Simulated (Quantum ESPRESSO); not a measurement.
# Convergence study of the SCF threshold for PbTe (I4mm, 2 atoms in the cell)

```
CELL_PARAMETERS angstrom
      0.00000     3.22031     3.22031
      3.22031     0.00000     3.22031
      3.22031     3.22031     0.00000
ATOMIC_POSITIONS crystal
  Te 0.50776 0.50776 0.49224
  Pb 0.00000 0.00000 0.00000
```

Method: PBE, GBRV 1.5 ultrasoft (PBE) pseudopotentials (plane waves; Quantum ESPRESSO 7.5).

Base settings: ecutwfc = 40 Ry; ecutrho = 200 Ry; occupations = smearing; smearing = fd; degauss = 0.0036749 Ry; potentials = {Te: te_pbe_v1.uspp.F.UPF, Pb: pb_pbe_v1.uspp.F.UPF}; K_POINTS = automatic 6 6 6 0 0 0; conv_thr = 1e-09 Ry; mixing_beta = 0.7.

The mesh stays at the base's, so the ladder's end is converged at best in this setting alone.

Only quantities that move along the ladder and can be compared are tabulated.

The count of work is k-points × plane waves × bands × iterations; it is no time. 

The starting cell has typed, rounded lattice constants, without a prior relaxation at this level. Its lattice was rescaled by up to half a per cent. One atom was moved a little off its site on purpose.

| conv_thr | pressure (GPa) | largest difference of a force vector from the last step's (eV/Å) | count of work / last |
|---|---|---|---|
| 0.0073 Ry | 0.80 | 0.018 | 0.18 |
| 0.00073 Ry | 0.80 | 0.018 | 0.18 |
| 7.3e-05 Ry | 2.67 | 0.007 | 0.24 |
| 7.3e-06 Ry | 2.67 | 0.007 | 0.24 |
| 7.3e-07 Ry | 2.51 | 0.002 | 0.41 |
| 7.3e-08 Ry | 2.51 | 0.002 | 0.41 |
| 7.3e-09 Ry | 2.51 | 0.002 | 0.53 |
| 1e-09 Ry | 2.51 | 0.000 | 0.59 |
| 7.3e-10 Ry | 2.51 | 0.000 | 0.59 |
| 7.3e-12 Ry | 2.51 | 0.000 | 0.88 |
| 7.3e-14 Ry | 2.51 | 0.000 | 1.0 |

Coarsest conv_thr that holds the forces within 0.005 eV/Å of the last step, with all finer ones: 7.3e-07 Ry, at 0.41 of the last step's count of work; the step before is off by 0.007 eV/Å.

Coarsest conv_thr that holds the pressure within 1 GPa of the last step, with all finer ones: 7.3e-05 Ry, at 0.24 of the last step's count of work; the step before is off by 1.7 GPa.

Two neighbours can agree and both be off: 0.0073 Ry and 0.00073 Ry differ by 0.00 GPa in the pressure, yet lie about 1.7 GPa from the last step.
